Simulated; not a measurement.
Start from PtS₂ in the CdI2 type structure (space group P-3m1, No. 164; a = 3.560 Å, c = 4.382 Å; layered; relaxed with 0.1 eV smearing). At this level the layers collapse towards each other: c shrank from 5.04 Å at the start of the relaxation, and the crystal is a metal, whereas real PtS₂ is a semiconductor with a much wider gap between its layers. The results below are for this collapsed state. Axes: x lies along a and z along c of the hexagonal cell.

Method: plane-wave PAW DFT at the PBEsol-D3(BJ) level (unnamed code 420 eV), without spin-orbit coupling.

Before the change:

| Item | Result |
|---|---|
| Shortest interatomic distance | 2.374 Å |

Now apply this change: tensile biaxial strain of 2.50 % in the plane normal to [001], as in epitaxy on a mismatched substrate; the out-of-plane cell vector and the atoms relax.

Task: Predict the new in-plane stress, out-of-plane strain and shortest interatomic distance.

Result: The mean in-plane stress (compression positive) is -6.8 GPa; the out-of-plane strain comes out as -2.67 %; the shortest interatomic distance rises by 0.021 Å, from 2.374 Å to 2.395 Å.

Stability against distortions was not tested. The final runs are not spin-polarised.
